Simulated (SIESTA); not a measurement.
Input and output of a self-consistent single point for Cs2KScI6 (Fm-3m, 10 atoms in the cell) (SIESTA).

Method of the run: LDA PW92, numerical atomic orbitals TZP, PseudoDojo LDA standard norm-conserving potentials (rewritten from UPF to PSML) run with SIESTA.

```
Cs2KScI6
1.0
    0.00000     6.29380     6.29380
    6.29380     0.00000     6.29380
    6.29380     6.29380     0.00000
K Cs Sc I
1 2 1 6
Direct
  0.50000   0.50000   0.50000
  0.75000   0.75000   0.75000
  0.25000   0.25000   0.25000
  0.00000   0.00000   0.00000
  0.76997   0.23003   0.23003
  0.23003   0.76997   0.76997
  0.23003   0.76997   0.23003
  0.76997   0.23003   0.76997
  0.23003   0.23003   0.76997
  0.76997   0.76997   0.23003
```

Reference input (self-consistent single point, DFT, LDA PW92, numerical atomic orbitals TZP, PseudoDojo LDA standard norm-conserving potentials (rewritten from UPF to PSML)): XC.functional = LDA; XC.authors = PW92; potentials = PseudoDojo LDA standard; PAO.BasisSize = TZP; PAO.EnergyShift = 0.01 Ry; MeshCutoff = 300 Ry; kgrid.MonkhorstPack = 3 3 3; OccupationFunction = MP; OccupationMPOrder = 0; ElectronicTemperature = 20 meV; MaxSCFIterations = 150; SCF.Mixer.Method = Pulay. This run's input differs from it in these lines:

```diff
@@ -38,5 +38,5 @@
 %block kgrid.MonkhorstPack
-    3   0   0  0.0
-    0   3   0  0.0
-    0   0   3  0.0
+    2   0   0  0.5
+    0   2   0  0.5
+    0   0   2  0.5
 %endblock kgrid.MonkhorstPack
```

Output (repeated stretches shortened):

```
        iscf     Eharris(eV)        E_KS(eV)     FreeEng(eV)     dDmax    Ef(eV) dHmax(eV)
   scf:    1    -5545.371211    -5536.154885    -5536.154885  1.593781 -3.841429  9.286796
   scf:    2    -5538.436080    -5537.968477    -5537.968477  0.078792 -5.477322  2.177496
   scf:    3    -5538.353154    -5538.186006    -5538.186006  0.031482 -4.257364  1.156121
   scf:    4    -5538.317585    -5538.269358    -5538.269358  0.039107 -4.560991  0.405934
   scf:    5    -5538.210330    -5538.259138    -5538.259138  0.019695 -4.431237  0.931177
   [... 3 lines left out ...]
   scf:    9    -5538.282366    -5538.282377    -5538.282377  0.000437 -4.560698  0.009026
   scf:   10    -5538.282378    -5538.282379    -5538.282379  0.000100 -4.559128  0.002206
   scf:   11    -5538.282379    -5538.282379    -5538.282379  0.000025 -4.559561  0.000866
   scf:   12    -5538.282379    -5538.282379    -5538.282379  0.000006 -4.559455  0.000143
SCF Convergence by DM+H criterion
max |DM_out - DM_in|         :     0.0000063681
max |H_out - H_in|      (eV) :     0.0001433524
SCF cycle converged after 12 iterations

Using DM_out to compute the final energy and forces

siesta: E_KS(eV) =            -5538.2824

siesta: E_KS - E_eggbox =     -5538.2824

siesta: Atomic forces (eV/Ang):
     1    0.000000    0.000000    0.000000
     2    0.006658    0.006658    0.006658
     3   -0.006657   -0.006657   -0.006657
     4    0.000000    0.000000    0.000000
     5   -0.280667   -0.002839   -0.002839
     6    0.280667    0.002839    0.002839
     7   -0.002839   -0.280667   -0.002839
     8    0.002839    0.280667    0.002839
     9   -0.002839   -0.002839   -0.280667
    10    0.002839    0.002839    0.280667
   Tot   -0.000000   -0.000000   -0.000000
   Max    0.280667
   [... lines left out ...]
siesta: FreeEng =     -5538.282379
   [... lines left out ...]
siesta:     0.016077    0.000143    0.000143
siesta:     0.000143    0.016077    0.000143
siesta:     0.000143    0.000143    0.016077

siesta: Cell volume =        498.620173 Ang**3

siesta: Pressure (static):
siesta:                Solid            Molecule  Units
siesta:          -0.00017511         -0.00021769  Ry/Bohr**3
siesta:          -0.01607743         -0.01998715  eV/Ang**3
siesta:         -25.75887724        -32.02294554  kBar
```

The run converged in 12 iterations. Against the reference run the free energy is nearly the same (within 1 meV/atom), the pressure moves little (-2.57 to -2.58 GPa), the largest force moves little (0.280 to 0.281 eV/Å) and the gap on the mesh goes from 2.155 to 2.240 eV. The half-shifted mesh breaks the cubic symmetry of this fcc cell: the small forces on Cs and the off-diagonal stress are artefacts of it, and vanish in the reference run.

The starting cell comes from a database of computed structures (which also holds hypothetical and non-ambient phases and stackings), without a prior relaxation at this level. Spin-orbit coupling is off. Values carry the incompleteness of an atom-centred basis. The basis of the alkali or alkaline-earth atoms may lack their empty d shell, which can raise the gap. Another mesh or the band path of this cell gives a smaller gap, so this value is not converged in the mesh.

Cost on one core of a shared machine: roughly 1 min.
